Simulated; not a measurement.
Consider the following.

End structure of the (10-1) surface of monoclinic ZrO2 in its 1x1 cell (cut with top plane O + Zr, bottom plane O + Zr), relaxed from an ideal cut (the real face may reconstruct), outermost plane spacing 0.17 Å in the ideal cut (one of several cuts of this face), with 1 Zr a cell over the bulk's ratio, from a spin-polarised start (in the relaxation O ended outermost):

```xyz
34
Lattice="5.2418 0.0000 0.0000 0.0000 6.8179 0.0000 0.0000 0.0000 27.0000" Properties=species:S:1:pos:R:3 pbc="T T T"
Zr     2.7019     3.2004     8.4493
O      3.8532     1.3836     8.3528
O      1.2876     1.6841     8.5152
Zr     2.4498     6.8244     8.8645
O      1.6498     4.8111     9.1479
O      4.3197     3.6355     9.5757
Zr     5.0148     1.6293    10.1123
O      3.9329     6.4150    10.3185
O      1.2317     0.0730    10.6518
Zr     0.2593     4.9085    10.7357
O      1.0051     2.9695    11.2235
O      3.6050     1.7918    11.6639
Zr     2.8714     6.6651    12.2431
O      3.9443     4.6593    12.3725
O      1.3843     5.1149    12.5988
Zr     2.4296     3.1252    12.7387
O      1.7039     1.1806    13.3178
O      4.3248     0.0099    13.6822
Zr     5.0505     4.8831    14.2613
O      4.0052     2.8934    14.4012
O      1.3234     3.3490    14.6275
Zr     0.2505     1.3432    14.7569
O      0.9841     6.2165    15.3361
O      3.6260     5.0388    15.7765
Zr     2.8802     3.0998    16.2643
O      3.8525     1.1174    16.3482
O      1.3120     1.5933    16.6815
Zr     2.3940     6.3790    16.8877
O      1.6988     4.3728    17.4243
O      4.2707     3.1972    17.8521
Zr     5.0707     1.1839    18.1355
O      3.9085     6.3242    18.4848
O      1.2323     6.6247    18.6472
Zr     0.0811     4.8079    18.5506
```

Model: 34-atom slab, O22Zr12, 10.6 Å thick at the start, 5x4x1 mesh, Fermi-Dirac 0.025 eV, dipole correction, all atoms relaxed; start symmetry kept, larger cells not searched; spin-polarised from one start with parallel moments (other orders not tried), no spin-orbit, no U. The starting moment vanished.

Question: Predict the ionisation potential (bulk valence edge below the top vacuum level) from PBE.

Answer: 7.14 eV

Question: What is the computed electron affinity (the ionisation potential less the bulk band gap) (PBE)?

Answer: 3.49 eV
